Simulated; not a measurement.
Band offsets of InAs less AlAs at a (001) junction, both in the zinc blende type on the lattice of InAs strained by -2 %, plain interfaces, from a 6/6 superlattice relaxed at PBE. Every level ran on that geometry; hybrids on coarser meshes.

Methods: PBE (plane waves to 420 eV, PAW); HSE06 (plane waves to 420 eV, PAW); HSE06 with spin-orbit coupling (plane waves to 420 eV, PAW). Geometries and values that name no level are of the first. Values not marked SOC have no spin–orbit coupling; PBE gaps are too small against experiment. Its k-point mesh 7×7×1, Fermi–Dirac width 0.01 eV. HSE06 ran on meshes of its own (5×5×4, 5×5×3, 4×4×1, 4×4×3); its edges and gaps are taken over the mesh and over extra points off it, mostly where PBE has its edges.

```json
[
 {"level": "HSE06", "valence offset (eV)": "+0.27", "conduction offset (eV)": "-1.12", "alignment": "type I"},
 {"level": "HSE06+SOC", "valence offset (eV)": "+0.37", "conduction offset (eV)": "-1.11", "alignment": "type I"}
]
```

Question: Why is there no PBE row?

Answer: PBE closes the gap of InAs at this strain, so InAs has no separate valence and conduction edges to set against those of AlAs.
